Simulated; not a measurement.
## Effect of strain tensor (xx, yy, zz, yz, xz, xy) = (−0.68, +2.83, +1.93, −1.02, +0.26, +0.88) % on KNbO3

Base system: KNbO$_{3}$ in the cubic perovskite structure (space group Pm-3m, No. 221; a = 3.986 Å). Axes: x, y, z lie along the cube axes.

Perturbation: the symmetric strain tensor [-0.0068 0.0088 0.0026; 0.0088 0.0283 -0.0102; 0.0026 -0.0102 0.0193]; the atoms relax in the strained cell.

Method: PBEsol, PAW, 420 eV (no SOC). Γ-centred 8×8×8 mesh, Fermi–Dirac width 0.05 eV.

The volume per atom rises by 0.52 Å³, from 12.67 Å³ to 13.19 Å³ and the space group goes from Pm-3m (No. 221) to P-1 (No. 2). The shortest interatomic distance falls by 0.013 Å (1.993 Å → 1.980 Å) and the energy rises by 22 meV/atom. The pressure (mean of the normal stresses, compression positive) goes from zero to -6.66 GPa and the band gap decreases by 0.15 eV to 1.38 eV (an upper bound: an edge found on the path is not a true extremum; the changed cell). The stress (xx, yy, zz, yz, xz, xy; compression positive) amounts to (-0.56, -10.86, -8.55, 1.84, -0.46, -1.57) GPa.

Final structure:

```
KNbO3
1.0
    3.95938     0.03508     0.01017
    0.03508     4.09931    -0.04066
    0.01017    -0.04066     4.06343
K Nb O
1 1 3
Direct
  0.00000   0.00000   0.00000
  0.50000   0.50000   0.50000
  0.00000   0.50000   0.50000
  0.50000   0.50000   0.00000
  0.50000   0.00000   0.50000
```

Stability against distortions was not tested. Many cubic perovskites are stable only at high temperature; tilts and polar distortions were not tested. This is not the structure that KNbO3 has at room temperature and ambient pressure.
